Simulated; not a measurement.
# Ba: response to strain

The reference is Ba in the bcc (W type) structure (space group Im-3m, No. 229; relaxed with 0.1 eV smearing).

```yaml
crystal:
  lattice:
    - [-2.51206, 2.51206, 2.51206]
    - [2.51206, -2.51206, 2.51206]
    - [2.51206, 2.51206, -2.51206]
  atoms:
    - { symbol: Ba, position: [0.00000, 0.00000, 0.00000] }
```

Strains are applied to the cell and any free atomic positions relax.

Level of theory: PBE (PAW; 420 eV plane waves; spin-orbit coupling left out).

```csv
isotropic strain (%),pressure (GPa)
-2.5,0.7
-2,0.6
-1.5,0.4
-1,0.3
-0.5,0.1
0,0.0
1,?
1.5,-0.4
2.5,-0.6
```

**Question.** Fit P = P₀ − Bδ + Cδ² with δ = (1 + ε)³ − 1 to the rows shown and predict the withheld row.

**Answer.** Least squares on the printed values gives P₀ = 0.0 GPa, B = 8.93 GPa, C = 14.7 GPa (largest residual below 0.05 GPa; the rounding of the pressures to 0.1 GPa leaves C only roughly determined); this predicts -0.3 GPa, and the run gives -0.2 GPa. The two differ by one step of the printed rounding, so these rows can't test the fit more finely.

Stability against distortions was not tested.
